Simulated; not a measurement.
**Formation energy of Fe_Al in AlFe (CsCl type, Pm-3m): levels of theory**

This concerns the formation energy of Fe_Al in AlFe (CsCl type, Pm-3m). Reaction: 8 AlFe (CsCl type) + Fe (bcc) → cell A + Al (fcc).

A: a supercell of 16 sites of AlFe (CsCl type, Pm-3m) with Fe on an Al site (8 Fe at 2.45 Å); spin state with PBE: net moment 6.1 μB a cell.

AlFe (CsCl type, Pm-3m), the host; spin state with PBE: ferromagnetic, net moment 0.7 μB a formula unit.

Fe (bcc, Im-3m), 1 atom in the cell; spin state with PBE: net moment 2.2 μB a cell.

Method: PAW, neutral cells at 0 K with nuclei at rest, on structures from PBE. The program runs with its default PAW set. Other levels take these structures. The lattices are those relaxed with PBE, so at other levels the solids can be strained, which adds to the spread. Only PBE+D3(BJ) includes a dispersion term. No search over spin orders was made beyond those shown. The cell is small for its defects, so this is an ordered compound on the host's lattice rather than an isolated defect. The value holds for the reservoirs listed; other chemical potentials shift it. Where moments are parallel, another order may lie lower. Cell A has symmetry Pm-3m and got no random move, so less symmetric positions, which may lie lower, weren't tried.

```json
[
 {"Functional": "PBE", "value (eV)": "0.67"},
 {"Functional": "PBE+D3(BJ)", "value (eV)": "0.82"},
 {"Functional": "PBEsol", "value (eV)": "0.76"},
 {"Functional": "RPBE", "value (eV)": "___"}
]
```

### Question
What belongs in the gaps?

### Answer

- RPBE, value (eV): 0.60

The levels span 0.22 eV, from RPBE (0.60) to PBE+D3(BJ) (0.82).
